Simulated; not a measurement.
**Pulling apart hcp Be on a (0001) plane**

A periodic column of 8 atoms of hcp Be on a (0001) plane, 14.3 Å high with a cross-section of 4.43 Å², is opened rigidly by δ between two planes (Be and Be) that lie 1.78 Å apart in the crystal; no atom relaxes. E is the energy per area over the closed crystal. It reaches 3.50 J/m² at δ = 3.5 Å and 3.507 J/m² at 7 Å, which is taken as W, the work of separation into unrelaxed faces. Rose's binding relation, made for metals, has E = W·[1 - (1 + t)·exp(-t)] with t = δ/λ, so each row gives a t, and t should be a line through zero in δ. At large t a small error in W moves t much: 1 % in W is about 0.05 at t = 3. All values below come from PBE (plane waves to 420 eV, PAW). All rows share a 21×21×3 k mesh and Fermi-Dirac smearing of 0.1 eV (energies taken to zero smearing), without spin polarisation or spin-orbit coupling.

| δ (Å) | t | E (J/m²) |
|---|---|---|
| 0.30 | 0.69 | 0.535 |
| 0.45 | 1.09 | 1.037 |
| 0.60 | 1.51 | 1.568 |
| 0.80 | 2.09 | 2.164 |
| 1.00 | 2.62 | 2.586 |
| 1.70 | ? | ? |

Taking a straight line for t over the 5 complete rows: With u = δ - 0.63, the rows have u = -0.33000, -0.18000, -0.03000, 0.17000, 0.37000. Means: u 0, t 1.600. About the means, the sum of products is 0.85550 and the sum of squares of u is 0.30800; the slope is their ratio. Least squares gives t = 1.600 + 2.778·u. Residuals (row less fit): 0.007, -0.010, -0.007, 0.018, -0.008; standard error 0.014 (degrees of freedom: 3). The slope gives λ = 0.36 Å, and the line's value at δ = 0 is -0.15, where the relation has zero. The relation's largest opening stress is W/(e·λ) = 3.507/(2.718 × 0.36) × 10 = 36 GPa; the steepest step between computed openings has 35 GPa.

Task: Estimate the missing t (δ = 1.70); what did the run itself give?

Result: u = 1.07000, so t = 1.600 + 2.778 × 1.07000 = 4.572. The calculation gives 4.38, 0.192 below the prediction (5.2 % of the range of t in the table). The row lies outside the fitted rows, so this is an extrapolation.

 Openings of 0.15, 1.3, 2.2 and 2.8 Å were run too and aren't shown. Only series are tabulated where E rises all the way to W of 0.6 J/m² or more and the shown t lie near a line through zero, so the table doesn't show how often the relation holds.

In energy, the predicted t means E = 3.507 × [1 - (1 + 4.57)·exp(-4.57)] = 3.30 J/m², against 3.27 J/m² from the run.

Each row is one calculation, so residuals can be the form's limits or numerical noise.
